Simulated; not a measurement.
The reference is InAs in the zinc blende structure (space group F-43m, No. 216; a = 6.0869 Å).

Modification: a fraction x = 0.5 of the In sites is given to Cd, ordered in a cell of 4 atoms (starting symmetry P-4m2) and fully relaxed.

The other end (x = 1) is CdAs in the zinc blende structure (space group F-43m, No. 216; a hypothetical phase, not in the database extracts checked): 27.16 Å³/atom, gap zero; this end may not be an ambient phase.

Levels (PAW): PBEsol (420 eV, without spin-orbit coupling); r2SCAN (500 eV, no SOC).

The geometry is relaxed with PBEsol.

```
Item              Result
---------------  -------
PBEsol pressure  0.0 GPa
```

With r2SCAN at the same geometry, the pressure goes from zero to 1.0 GPa.

Single points use the geometry relaxed with PBEsol. Their cutoffs differ, which shifts pressures a little. Each cell is one ordered arrangement of few atoms, which overstates ordering effects compared with a random alloy. Whether these cells are dynamically stable was not tested. All final runs are without spin polarisation. An odd electron count without spin: CdInAs2 and CdAs. The zero or small gap of InAs can change with the level of theory.
